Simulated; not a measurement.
# (BeTe)n/(ZnSe)m (110) superlattices, zinc blende type

Atoms and period relaxed at a fixed in-plane lattice; gaps on the mesh and listed points. Materials are held in the type named, stable or not.

Level of theory: PBE (plane waves to 420 eV, PAW). Spin–orbit coupling is left out; with elements this heavy it can move edges by tenths of an eV.

```csv
n/m,in-plane lattice,period (Å),PBE gap (eV)
(1) 7/7,BeTe,28.29,1.27
(2) 3/13,GaAs,32.24,1.01
(3) 4/10,GaAs,28.14,1.08
(4) 7/7,GaAs,28.06,1.26
(5) 1/3,Ge,8.01,1.38
(6) 7/7,Ge,28.02,1.27
(7) 9/1,Ge,___,___
(8) 7/7,ZnSe,28.09,1.26
(9) 9/7,ZnSe,32.08,1.27
(10) 16/2,ZnSe,35.87,2.11
```

Q: Complete the blanks.

A: 
- (7) 9/1, period (Å): 19.88
- (7) 9/1, PBE gap (eV): 2.06
